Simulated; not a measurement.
zinc blende InAs, (111) cell, strained to GaSb (held in plane at the lattice of GaSb): strain +0.46 and +0.46 % in plane, -0.29 % along the normal after relaxing.

```
CELL_PARAMETERS angstrom
      4.39486     0.00000     0.00000
     -2.19743     3.80606     0.00000
      0.00000     0.00000    10.68504
ATOMIC_POSITIONS crystal
  In 0.00000 0.00000 0.99959
  As 0.00000 0.00000 0.25041
  In 0.33333 0.66667 0.33293
  As 0.33333 0.66667 0.58374
  In 0.66667 0.33333 0.66626
  As 0.66667 0.33333 0.91707
```

Levels used, each named beside its values: PBE (plane waves to 420 eV, PAW); PBE with spin-orbit coupling (plane waves to 420 eV, PAW); HSE06 (plane waves to 420 eV, PAW); HSE06 with spin-orbit coupling (plane waves to 420 eV, PAW). Geometries and values that name no level are of the first. Values not marked SOC have no spin–orbit coupling; PBE gaps are too small against experiment. Its k-point mesh 9×9×3, Fermi–Dirac width 0.01 eV. HSE06 ran on meshes of its own (6×6×2); its edges and gaps are taken over the mesh and over extra points off it, mostly where PBE has its edges.

All levels ran on one geometry.

```tsv
level	mesh	gap (eV)	valence edge over the mean potential (eV)	conduction edge (eV)
PBE	9×9×3	under 0.05	–	–
HSE06	6×6×2	(withheld)	–	–
PBE+SOC	9×9×3	under 0.05	–	–
HSE06+SOC	6×6×2	(withheld)	–	–
```

What belongs in the gaps?


- HSE06, gap (eV): 0.06
- HSE06+SOC, gap (eV): under 0.05
